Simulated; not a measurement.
Functionals compared on the (001) surface of rutile TiO2 in its 1x1 cell (cut with top plane 2 O + Ti, bottom plane 2 O + Ti), outermost plane spacing 1.48 Å in the ideal cut, in the program (plane waves, PAW). The structure was relaxed with PBE; the other rows are single points on it, each with its references at the same level. Cutoff 420 eV (500 eV for r2SCAN). Ionisation potential and electron affinity are the bulk's band edges set against the slab's vacuum level, so their difference is the bulk band gap. The slab's own highest filled level lies deeper than the bulk edge in every row that gives both, so in a slab this thin the absolute levels are uncertain by at least that mismatch; PBE's edges come from a band calculation, the others move with the bulk's levels on the slab's mesh. HSE06 used the coarser mesh 4x4x1.

Model: 27-atom slab, O18Ti9, 11.9 Å thick at the start, 6x6x1 mesh, Fermi-Dirac 0.025 eV, dipole correction, all atoms relaxed; symmetry of the start imposed; no spin, no spin-orbit, no U. These notes are the PBE run's.

A dash marks a value that is undefined for that row or was read on another mesh.

```
functional  surface energy (J/m²)  ionisation potential (eV)  electron affinity (eV)  gap of the slab on its k-mesh (eV)  highest filled level below the top vacuum level (eV)           rough cost of the single point
----------  ---------------------  -------------------------  ----------------------  ----------------------------------  ----------------------------------------------------  ---------------------------------------
PBE                          1.29                       5.33                    3.47                                1.66                                                  5.75                                        –
LDA                          1.77                       5.68                    3.90                                1.58                                                  6.10  about 2.4 core-minutes (a rough figure)
PBEsol                       1.52                       5.37                    3.54                                1.63                                                  5.79          around 2.4 core-minutes (rough)
RPBE                         1.03                       5.19                    3.29                                1.69                                                  5.60                 roughly 2.6 core-minutes
r2SCAN                       1.64                       5.58                    3.39                                1.99                                                  6.02            around 4 core-minutes (rough)
HSE06                        1.56                       6.23                    2.89                                   –                                                     –           around 30 core-minutes (rough)
```

The program is a first-principles code.
